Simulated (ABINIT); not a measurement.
Input and output of a self-consistent single point for Cr₃Fe (Fm-3m, 4 atoms in the cell) (ABINIT)

Computed with LDA (PW92), norm-conserving pseudopotentials (PseudoDojo nc-sr-04 LDA standard) (plane waves; ABINIT).

The input file:

```
# Cr3Fe, PseudoDojo nc-sr-04 LDA standard
pp_dirpath "./"
pseudos "Cr.upf, Fe.upf"
acell 3*1.0
rprim
        -0.0000000000    5.3909256507    5.3909256507
         5.3909256507   -0.0000000000    5.3909256507
         5.3909256507    5.3909256507    0.0000000000
natom 4
ntypat 2
znucl 24 26
typat 1 1 1 2
xred
         0.7500000000    0.7500000000    0.7500000000
         0.2500000000    0.2500000000    0.2500000000
         0.5000000000    0.5000000000    0.5000000000
         0.0000000000    0.0000000000    0.0000000000
ecut 94 Ry
nsppol 2
spinat
      0 0 3
      0 0 3
      0 0 0
      0 0 4
occopt 7
tsmear 0.136 eV
nband 43
kptopt 1
ngkpt 8 8 8
nshiftk 1
shiftk 0 0 0
nstep 60
tolvrs 1.0e-11
prtwf 0
prtden 0
enunit 1
```

Output (repeated stretches shortened):

```
 Symmetries : space group Fm -3 m (#225); Bravais cF (face-center cubic)

 -outvars: echo values of preprocessed input variables --------
            acell      1.0000000000E+00  1.0000000000E+00  1.0000000000E+00 Bohr
             ecut      4.70000000E+01 Hartree
           enunit           1
              ixc       -1012
         kptrlatt        8    0    0      0    8    0      0    0    8
          kptrlen      6.09913614E+01
            natom           4
            nband          43
            ngfft          48      48      48
             nkpt          29
           nspden           2
           nsppol           2
            nstep          60
             nsym          48
           ntypat           2
           occopt           7
            rprim     -0.0000000000E+00  5.3909256507E+00  5.3909256507E+00
                       5.3909256507E+00 -0.0000000000E+00  5.3909256507E+00
                       5.3909256507E+00  5.3909256507E+00  0.0000000000E+00
          spgroup         225
           spinat      0.0000000000E+00  0.0000000000E+00  3.0000000000E+00
                       0.0000000000E+00  0.0000000000E+00  3.0000000000E+00
                       0.0000000000E+00  0.0000000000E+00  0.0000000000E+00
                       0.0000000000E+00  0.0000000000E+00  4.0000000000E+00
           tolvrs      1.00000000E-11
           tsmear      4.99790825E-03 Hartree
            typat      1  1  1  2
             xred      7.5000000000E-01  7.5000000000E-01  7.5000000000E-01
                       2.5000000000E-01  2.5000000000E-01  2.5000000000E-01
                       5.0000000000E-01  5.0000000000E-01  5.0000000000E-01
                       0.0000000000E+00  0.0000000000E+00  0.0000000000E+00
            znucl       24.00000   26.00000

== DATASET  1 ==================================================================

 Real(R)+Recip(G) space primitive vectors, cartesian coordinates (Bohr,Bohr^-1):
 R(1)=  0.0000000  5.3909257  5.3909257  G(1)= -0.0927485  0.0927485  0.0927485
 R(2)=  5.3909257  0.0000000  5.3909257  G(2)=  0.0927485 -0.0927485  0.0927485
 R(3)=  5.3909257  5.3909257  0.0000000  G(3)=  0.0927485  0.0927485 -0.0927485
 Unit cell volume ucvol=  3.1334302E+02 bohr^3
 Angles (23,13,12)=  6.00000000E+01  6.00000000E+01  6.00000000E+01 degrees

 getcut: wavevector=  0.0000  0.0000  0.0000  ngfft=  48  48  48
         ecut(hartree)=     47.000   => boxcut(ratio)=   2.04009

12 -1012 2 -1 1600                            pspcod,pspxc,lmax,lloc,mmax
     nproj     2     2     2

12 -1012 2 -1 1408                            pspcod,pspxc,lmax,lloc,mmax
     nproj     2     2     2

   3.89521262E+03                                ecore*ucvol(ha*bohr**3)

_setup2: Arith. and geom. avg. npw (full set) are    4819.611    4819.598

--- !BeginCycle
solver: {iscf: 7, nstep: 60, nline: 4, wfoptalg: 0, }
tolerances: {tolvrs: 1.00E-11, }
...

     iter   Etot(hartree)     deltaE(h) residm    vres2    magn
 ETOT  1  -389.96651299179    -3.90E+02 3.46E-01 2.46E+04 3.058
 ETOT  2  -369.42668476669     2.05E+01 2.61E-01 3.13E+05 0.136
 ETOT  3  -389.04709673423    -1.96E+01 1.61E-01 3.75E+04 1.674
 ETOT  4  -392.01065704836    -2.96E+00 5.66E-02 2.59E+02 2.255
 ETOT  5  -391.88888559471     1.22E-01 3.98E-02 1.94E+03 2.204
 ETOT  6  -391.99862123794    -1.10E-01 5.61E-03 4.86E+02 2.023
   [... 19 lines left out ...]
 ETOT 26  -392.03865796858    -2.27E-11 1.99E-04 7.79E-10 2.018
 ETOT 27  -392.03865796858     1.71E-12 2.55E-04 3.14E-10 2.018
 ETOT 28  -392.03865796857     1.50E-11 8.06E-05 5.14E-10 2.018
 ETOT 29  -392.03865796858    -1.69E-11 1.02E-04 2.19E-10 2.018
 ETOT 30  -392.03865796859    -2.10E-12 3.16E-05 4.84E-12 2.018

 At SCF step   30       vres2   =  4.84E-12 < tolvrs=  1.00E-11 =>converged.

 Cartesian components of stress tensor (hartree/bohr^3)
  sigma(1 1)=  6.68637107E-04  sigma(3 2)=  0.00000000E+00
  sigma(2 2)=  6.68637107E-04  sigma(3 1)=  0.00000000E+00
  sigma(3 3)=  6.68637107E-04  sigma(2 1)=  0.00000000E+00

 Integrated electronic and magnetization densities in atomic spheres:
 Radius=ratsph(iatom), smearing ratsm=  0.0000. Diff(up-dn)=approximate z local magnetic moment.
 Atom    Radius    up_density   dn_density  Total(up+dn)  Diff(up-dn)
    1   2.00000     6.054975     5.787549     11.842524     0.267426
    2   2.00000     6.054975     5.787549     11.842524     0.267426
    3   2.00000     5.908713     5.966721     11.875434    -0.058009
    4   2.00000     7.842427     6.323627     14.166054     1.518800
  Sum:             25.861090    23.865446     49.726536     1.995644
 Total magnetization (from the atomic spheres):             1.995644
 Total magnetization (exact up - dn):                       2.017752

 ----iterations are completed or convergence reached----

 reduced coordinates (array xred) for    4 atoms
       0.750000000000      0.750000000000      0.750000000000
       0.250000000000      0.250000000000      0.250000000000
       0.500000000000      0.500000000000      0.500000000000
       0.000000000000      0.000000000000      0.000000000000
 cartesian forces (eV/Angstrom) at end:
    1      0.00000000000000     0.00000000000000    -0.00000000000000
    2     -0.00000000000000    -0.00000000000000     0.00000000000000
    3     -0.00000000000000     0.00000000000000     0.00000000000000
    4     -0.00000000000000     0.00000000000000     0.00000000000000
 frms,max,avg= 3.6765225E-29 7.5873604E-29   0.000E+00  0.000E+00  0.000E+00 e/A
 length scales=  1.000000000000  1.000000000000  1.000000000000 bohr
              =  0.529177208590  0.529177208590  0.529177208590 angstroms
 Fermi (or HOMO) energy (eV) =  13.05344   Average Vxc (eV)= -14.19463
 Eigenvalues (   eV  ) for nkpt=  29  k points, SPIN UP:
 kpt#   1, nband= 43, wtk=  0.00195, kpt=  0.0000  0.0000  0.0000 (reduced coord)
 -74.07801  -58.26263  -58.16673  -57.86805  -40.56999  -40.56999  -40.56999  -29.98218
 -29.98218  -29.98218  -29.97375  -29.97375  -29.97375  -29.48782  -29.48782  -29.48782
   4.96265    8.50630    8.50630   10.17677   10.17677   10.17677   10.54119   10.54119
  10.54119   11.85198   11.85198   11.85198   12.68328   12.68328   14.35978   14.35978
  14.41840   14.41840   14.97387   14.97387   14.97387   22.60719   22.60719   22.60719
  22.73426   22.73427   22.73435
 prteigrs : prtvol=0 or 1, do not print more k-points.

 Eigenvalues (   eV  ) for nkpt=  29  k points, SPIN DOWN:
 kpt#   1, nband= 43, wtk=  0.00195, kpt=  0.0000  0.0000  0.0000 (reduced coord)
 -72.46592  -58.07442  -57.85591  -57.80847  -38.91681  -38.91681  -38.91681  -29.85614
 -29.85614  -29.85614  -29.66748  -29.66748  -29.66748  -29.36771  -29.36771  -29.36771
   5.06272    8.97402    8.97402   10.72999   10.72999   10.72999   10.83967   10.83967
  10.83967   12.18031   12.18031   12.18031   14.08413   14.08413   14.44031   14.44031
  14.75148   14.75148   15.40208   15.40208   15.40208   22.86105   22.86105   22.86105
  22.98783   22.98784   22.99295
 prteigrs : prtvol=0 or 1, do not print more k-points.

--- !EnergyTerms
comment             : Components of total free energy in Hartree
kinetic             :  1.72095768664039E+02
hartree             :  8.47114521910084E+01
xc                  : -5.66507692495784E+01
Ewald energy        : -2.84378418513095E+02
psp_core            :  1.24311453896139E+01
local_psp           : -2.93337527090213E+02
non_local_psp       : -2.69082854284280E+01
internal            : -3.92036634036653E+02
'-kT*entropy'       : -2.02393193243317E-03
total_energy        : -3.92038657968586E+02
total_energy_eV     : -1.06679144099424E+04
band_energy         : -3.64624742704329E+01
...

-Cartesian components of stress tensor (GPa)         [Pressure= -1.9672E+01 GPa]
- sigma(1 1)=  1.96719795E+01  sigma(3 2)=  0.00000000E+00
- sigma(2 2)=  1.96719795E+01  sigma(3 1)=  0.00000000E+00
- sigma(3 3)=  1.96719795E+01  sigma(2 1)=  0.00000000E+00

 Calculation completed.
```

The run converged in 30 iterations.

The starting cell comes from a database of computed structures (which also holds hypothetical and non-ambient phases and stackings), without a prior relaxation at this level. The run started from parallel moments on Fe and two of the Cr atoms, and the third Cr atom ended with a small moment antiparallel to them. Other magnetic orders were not tried, so a lower state is possible. With a pressure of about -20 GPa the cell is away from its equilibrium volume at this level.

Cost on one core of a shared machine: roughly 20 min.
